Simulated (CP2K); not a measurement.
**Input and output of a self-consistent single point for WBr₆ (R-3, 7 atoms in the cell) (CP2K)**

Level of theory: CP2K 2026.2 with LDA (Pade form), GPW, DZVP-MOLOPT-SR-GTH basis, GTH-PADE potentials (GTH_POTENTIALS).

Input as run:

```
&GLOBAL
  PROJECT wbr6
  RUN_TYPE ENERGY_FORCE
  PRINT_LEVEL MEDIUM
&END GLOBAL
&FORCE_EVAL
  METHOD Quickstep
  STRESS_TENSOR ANALYTICAL
  &DFT
    BASIS_SET_FILE_NAME BASIS_MOLOPT
    POTENTIAL_FILE_NAME GTH_POTENTIALS
    &QS
      METHOD GPW
      EPS_DEFAULT 1E-11
    &END QS
    &MGRID
      CUTOFF 500
      REL_CUTOFF 60
      NGRIDS 5
    &END MGRID
    &SCF
      SCF_GUESS ATOMIC
      EPS_SCF 1E-6
      MAX_SCF 100
      ADDED_MOS 10
      &DIAGONALIZATION
        ALGORITHM STANDARD
      &END DIAGONALIZATION
      &MIXING
        METHOD BROYDEN_MIXING
        ALPHA 0.3
        NBUFFER 10
        BETA 1
      &END MIXING
      &SMEAR ON
        METHOD FERMI_DIRAC
        ELECTRONIC_TEMPERATURE [K] 116.05
      &END SMEAR
    &END SCF
    &KPOINTS
      SCHEME MONKHORST-PACK 3 3 3
    &END KPOINTS
    &XC
      &XC_FUNCTIONAL PADE
      &END XC_FUNCTIONAL
    &END XC
    &PRINT
      &MO
        EIGENVALUES T
        OCCUPATION_NUMBERS T
        NDIGITS 8
        FILENAME mo
        &EACH
          QS_SCF 0
        &END EACH
        ADD_LAST NUMERIC
      &END MO
      &MULLIKEN ON
      &END MULLIKEN
    &END PRINT
  &END DFT
  &SUBSYS
    &CELL
      ABC 7.06639200 7.06639243 7.06639159
      ALPHA_BETA_GAMMA 55.31720920 55.31720821 55.31720309
      PERIODIC XYZ
    &END CELL
    &COORD
      SCALED
      W        0.00000000     0.00000000     0.00000000
      Br       0.22963000     0.61674000     0.91560000
      Br       0.77037000     0.38326000     0.08440000
      Br       0.91560000     0.22963000     0.61674000
      Br       0.08440000     0.77037000     0.38326000
      Br       0.61674000     0.91560000     0.22963000
      Br       0.38326000     0.08440000     0.77037000
    &END COORD
    &KIND W
      BASIS_SET DZVP-MOLOPT-SR-GTH
      POTENTIAL GTH-PADE-q14
    &END KIND
    &KIND Br
      BASIS_SET DZVP-MOLOPT-SR-GTH
      POTENTIAL GTH-PADE-q7
    &END KIND
  &END SUBSYS
  &PRINT
    &FORCES ON
    &END FORCES
    &STRESS_TENSOR ON
    &END STRESS_TENSOR
  &END PRINT
&END FORCE_EVAL
```

Output (repeated stretches shortened):

```
 GLOBAL| Method name                                                        CP2K
 GLOBAL| Project name                                                       wbr6
 GLOBAL| Run type                                                   ENERGY_FORCE

 CELL| Volume [angstrom^3]:                                           222.355602
 CELL| Vector a [angstrom]:       7.066     0.000     0.000   |a| =     7.066392
 CELL| Vector b [angstrom]:       4.021     5.811     0.000   |b| =     7.066392
 CELL| Vector c [angstrom]:       4.021     2.107     5.415   |c| =     7.066392
 CELL| Angle (b,c), alpha [degree]:                                    55.317209
 CELL| Angle (a,c), beta  [degree]:                                    55.317208
 CELL| Angle (a,b), gamma [degree]:                                    55.317203
 CELL| Numerically orthorhombic:                                              NO
 CELL| Periodicity                                                           XYZ

 DFT| Spin restricted Kohn-Sham (RKS) calculation                            RKS
 DFT| Multiplicity                                                             1
 DFT| Number of spin states                                                    1
 DFT| Charge                                                                   0
 DFT| XC density smoothing                                                  NONE
 DFT| XC derivatives                                                          PW

 QS| Method:                                                                 GPW
 QS| Density plane wave grid type                        NON-SPHERICAL FULLSPACE
 QS| Number of grid levels:                                                    5
 QS| Density cutoff [a.u.]:                                                250.0
 QS| Multi grid cutoff [a.u.]: 1) grid level                               250.0
   [... lines left out ...]
 BRILLOUIN| Wavefunction type                                            COMPLEX
 BRILLOUIN| List of Kpoints [2 Pi/Bohr]                                       14
 BRILLOUIN| Number           Weight            X              Y              Z
 BRILLOUIN|     1           0.07407       -0.33333       -0.33333       -0.33333
 BRILLOUIN|     2           0.07407       -0.33333       -0.33333        0.00000
 BRILLOUIN|     3           0.07407       -0.33333       -0.33333        0.33333
   [... 11 lines left out ...]
 *******************************************************************************

 Extrapolation method: initial_guess

 Re-scaling the density matrix to get the right number of electrons
                  # Electrons              Trace(P)               Scaling factor
                           56                56.000                        1.000

 Number of electrons:                                                         56
 Number of occupied orbitals:                                                 28
 Number of molecular orbitals:                                                38

 Number of orbital functions:                                                104
 Number of independent orbital functions:                                    104
 SCF WAVEFUNCTION OPTIMIZATION

  Step     Update method      Time    Convergence         Total energy    Change
     1 NoMix/Diag. 0.30E+00      -     1.76222888      -149.4610254154 -1.49E+02
     2 Broy./Diag. 0.30E+00      -     0.17758804      -150.6353748167 -1.17E+00
     3 Broy./Diag. 0.30E+00      -     0.18404946      -149.9270063425  7.08E-01
     4 Broy./Diag. 0.30E+00      -     0.12320001      -149.2881090827  6.39E-01
     5 Broy./Diag. 0.30E+00      -     0.10412848      -149.5034483699 -2.15E-01
     6 Broy./Diag. 0.30E+00      -     0.01360990      -149.1415338395  3.62E-01
     7 Broy./Diag. 0.30E+00      -     0.00175535      -149.1738338260 -3.23E-02
   [... 4 lines left out ...]
    12 Broy./Diag. 0.30E+00      -     0.00009421      -149.1684380692  3.83E-04
    13 Broy./Diag. 0.30E+00      -     0.00003070      -149.1686283205 -1.90E-04
    14 Broy./Diag. 0.30E+00      -     0.00000455      -149.1686282016  1.19E-07
    15 Broy./Diag. 0.30E+00      -     0.00000197      -149.1686617982 -3.36E-05
    16 Broy./Diag. 0.30E+00      -     0.00000014      -149.1686531844  8.61E-06
  *** SCF run converged in    16 steps ***

  Electronic density on regular grids:        -56.0000000000        0.0000000000
  Core density on regular grids:               55.9999999992       -0.0000000008
  Total charge density on r-space grids:       -0.0000000008
  Total charge density g-space grids:          -0.0000000008

  Overlap energy of the core charge distribution:               0.00000003293708
  Self energy of the core charge distribution:               -268.26169902170727
  Core Hamiltonian energy:                                     58.74568117282884
  Hartree energy:                                              83.22146113179733
  Exchange-correlation energy:                                -22.87409650026435
  Electronic entropic energy:                                  -0.00000000000000
  Fermi energy:                                                 0.05127940723710

  Total energy:                                              -149.16865318440841
  Total energy (extrapolated to T->0):                       -149.16865318440841

                     Mulliken Population Analysis

 #  Atom  Element  Kind  Atomic population                           Net charge
       1     W        1         13.637978                              0.362022
       2     Br       2          7.060337                             -0.060337
       3     Br       2          7.060337                             -0.060337
       4     Br       2          7.060337                             -0.060337
       5     Br       2          7.060337                             -0.060337
       6     Br       2          7.060337                             -0.060337
       7     Br       2          7.060337                             -0.060337
 # Total charge                             56.000000                  0.000000

 ENERGY| Total FORCE_EVAL ( QS ) energy [hartree]           -149.168654693003674

 FORCES| Atomic forces [hartree/bohr]
 FORCES|   Atom     x               y               z               |f|
 FORCES|      1 -2.48452777E-09 -1.73099001E-09 -1.56041720E-10   3.03208735E-09
 FORCES|      2  7.62310912E-05  2.42128500E-04  1.23091783E-04   2.82115184E-04
 FORCES|      3 -7.62298524E-05 -2.42127037E-04 -1.23091217E-04   2.82113346E-04
 FORCES|      4  2.09898479E-04 -5.25685868E-05  1.80976970E-04   2.82087737E-04
 FORCES|      5 -2.09898156E-04  5.25683075E-05 -1.80977126E-04   2.82087545E-04
 FORCES|      6  2.42494341E-04  8.75006826E-05 -1.14647032E-04   2.82141484E-04
 FORCES|      7 -2.42493418E-04 -8.75001354E-05  1.14646779E-04   2.82140417E-04
 FORCES| Sum     9.62615946E-14 -1.77519403E-14  4.53260747E-14
 FORCES| Total atomic force                                       1.07869732E-13

 STRESS| Analytical stress tensor [bar]
 STRESS|                        x                   y                   z
 STRESS|      x       -1.72623898200E+04  -4.25647076906E+02  -2.91031965656E+02
 STRESS|      y       -4.25647076906E+02  -1.66733383179E+04  -1.52536535546E+02
 STRESS|      z       -2.91031965656E+02  -1.52536535546E+02  -1.65545766663E+04
 STRESS| 1/3 Trace                                            -1.68301016014E+04
```

The run converged in 16 iterations.

The starting cell comes from a database of computed structures (which also holds hypothetical and non-ambient phases and stackings), without a prior relaxation at this level. Values carry the incompleteness of an atom-centred basis.
